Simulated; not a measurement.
# CO2 on monolayer 1H WS2, one in a 3x3 cell, started at the site 'hollow S-S-S'

Host crystal: monolayer 1H WS2, with a band gap (PBE, scalar-relativistic without spin-orbit coupling).

Level of theory: PBE with D3(BJ) dispersion (plane waves to 420 eV, PAW).

Slab: 30 atoms; k 2x2x1, smearing 0.01 eV, dipole-corrected; 1 atoms held, the rest relaxed; no symmetry held; no spin, no spin-orbit, no U. At the end no host atom lies within bonding distance. In D3-corrected PBE it is, or lies within 0.03 eV of, the lowest of the starts that converged.

```
Item                                                                                                                                             Result
--------------------------------------------------------------------------------------  ---------------------------------------------------------------
adsorption energy against CO2(g)                                                                                                               -0.19 eV
change of the step from the bottom to the top vacuum level, against the clean slab                                                            -0.004 eV
energy released by relaxation                                                                                                                   1.61 eV
height of the binding atom over the mean of the host atoms within 0.3 Å of the top one                                                          3.140 Å
nearest host atoms of the binding atom                                                                            S at 3.32 Å, S at 3.92 Å, S at 3.92 Å
largest move of a host atom                                                                                                                      0.01 Å
note                                                                                    in the relaxation the adsorbate left its starting site by 0.8 Å
cost                                                                                                                       very roughly 11 core-minutes
```

A negative adsorption energy means that the adsorbate is more stable on the surface than in its reference.
